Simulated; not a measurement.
```
CELL_PARAMETERS angstrom
      4.31712     4.31712     0.00000
     -4.33387     4.33387     0.00000
      0.00000     0.00000     5.65272
ATOMIC_POSITIONS crystal
  Ir 0.00000 0.00000 0.99312
  Si 0.00000 0.00000 0.50258
  Si 0.50000 0.50000 0.99781
  Si 0.50000 0.50000 0.50417
  Ir 0.50000 0.00000 0.25002
  Si 0.50000 0.00000 0.74130
  Si 0.00000 0.50000 0.25455
  Si 0.00000 0.50000 0.74588
  O  0.31040 0.00000 0.97942
  O  0.29899 0.00000 0.52584
  O  0.81005 0.50000 0.00052
  O  0.80431 0.50000 0.50007
  O  0.50000 0.32120 0.25068
  O  0.50000 0.30958 0.75214
  O  0.00000 0.80018 0.27200
  O  0.00000 0.79382 0.72461
  O  0.50000 0.67880 0.25068
  O  0.50000 0.69042 0.75214
  O  0.00000 0.19982 0.27200
  O  0.00000 0.20618 0.72461
  O  0.68960 0.00000 0.97942
  O  0.70101 0.00000 0.52584
  O  0.18995 0.50000 0.00052
  O  0.19569 0.50000 0.50007
```

The mixing enthalpy is taken against the end members in the rutile type (which need not be the stable form of O2Si), relaxed in the same cell and mesh.

Calculation: PBE (plane waves to 420 eV, PAW). No spin polarisation (moments on the Ir(4+) ions, d5, were not tried) and no spin–orbit coupling. Its k-point mesh 5×5×5, Fermi–Dirac width 0.05 eV.

Task: Give the composition and order of this alloy cell, and its volume, bond lengths and mixing enthalpy.

Result: A 24-atom cell of (Si,Ir)O2 started in the rutile structure, site fractions Si 0.750, Ir 0.250, short-range order -0.33 in the first shell of the mixed sites (0 is random, a negative value favours unlike neighbours), space group Pmm2 at the end, an ordered arrangement that its symmetry holds.
volume per atom: 8.81 Å³
O–Si bonds: 1.822 Å on average, from 1.729 to 1.898 (36)
Ir–O bonds: 1.957 Å on average, from 1.897 to 1.996 (12)
mixing enthalpy per site of the mixed sublattice: 301 meV
departure of the mean lattice parameter from Vegard's line: +0.4 %
